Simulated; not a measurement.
An H-capped Si nanowire along [110], 30 atoms a period besides the caps, relaxed period 3.915 Å, atoms relaxed at each strain.

```csv
strain,energy (meV a period),axial force (nN)
-0.015,+74.6,-4.09
+0.015,+68.1,+3.72
```

Computed with PBE (plane waves to 420 eV, PAW). Mesh 1×1×8. No spin polarisation. Isolated but for its images some 11 Å away. An idealised model, cut from the bulk lattice. Symmetry and one short period hold its shape; lower forms weren't sought. Buckling under compression is shut out by symmetry and the short period. Energies are free energies at a Fermi–Dirac width of 0.02 eV, from the unstrained cell.

Largest distance between nuclei across the axis 16.8 Å.

Q: Work out the axial stiffness dF/dε in two ways, and what it means for a modulus.

A: From the forces: (+3.72 − (-4.09))/0.030 = 260 nN. From the energies: (E₊ + E₋)/(ε² c) = 0.1427 eV/(0.015² × 3.915 Å) = 162.0 eV/Å = 260 nN. The two agree to within 1 %. A modulus needs an area, which is a convention at this size: a disc as wide as the nuclei (16.8 Å) gives 117 GPa, one 2.5 Å wider 89 GPa.
